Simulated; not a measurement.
**Effect of x(N) = 0.5, 8 atoms, Cm on BAs**

Consider BAs in the zinc blende structure (space group F-43m, No. 216; a = 4.784 Å).

The other end (x = 1) is BN in the zinc blende structure (space group F-43m, No. 216): 5.88 Å³/atom, gap 5.00 eV.

Perturbation: a fraction x = 0.5 of the As sites is given to N, ordered in a cell of 8 atoms (starting symmetry Cm) and fully relaxed.

The values are results of r2SCAN (plane waves to 500 eV, PAW, scalar-relativistic without spin-orbit coupling), not measurements. k-mesh 11×11×7 (Γ-centred); smearing 0.05 eV (Fermi–Dirac), for the changed cell.

* **Volume per atom**: 9.44 Å³ (base 13.69 Å³)
* **Density**: 4.86 g/cm³ (base 5.20 g/cm³)
* **Shortest interatomic distance**: 1.564 Å (base 2.071 Å)
* **Band gap**: 0.36 eV (base 1.38 eV)
* **Gap character (in this cell's own zone, which can be folded)**: indirect, Γ → Y₂
* **Electron mass (principal values)**: 0.28, 0.30, 0.80 mₑ (at Y₂) (base 0.21, 0.21, 1.1 mₑ (off the special points))
* **Valence-band top at Γ (three highest levels, from the VBM)**: 0.00, -1.53, -2.00 eV (base 0.00, 0.00, 0.00 eV)
* **Mixing energy**: +0.621 eV/atom
* **Deviation of the volume from the linear (Vegard-type) interpolation**: -3.5 %
* **Bowing parameter b of this ordering, from Eg = (1−x)Eg(0) + x Eg(1) − b x(1−x)**: 11.3 eV
* **Mean first-shell distances**: As–B 2.007 Å (end compound 2.071 Å), N–B 1.685 Å (end compound 1.563 Å)

Cost of the whole job for the changed cell (relaxation, final SCF and bands): roughly 14 core-minutes.

These are small ordered cells, not random alloys; other orderings at the same x differ. Masses are band curvatures over ±0.01 Å⁻¹ around the edge. No phonon test of stability was made. Labels are those of the standard path for the cell's own space group.

The program is a first-principles code.
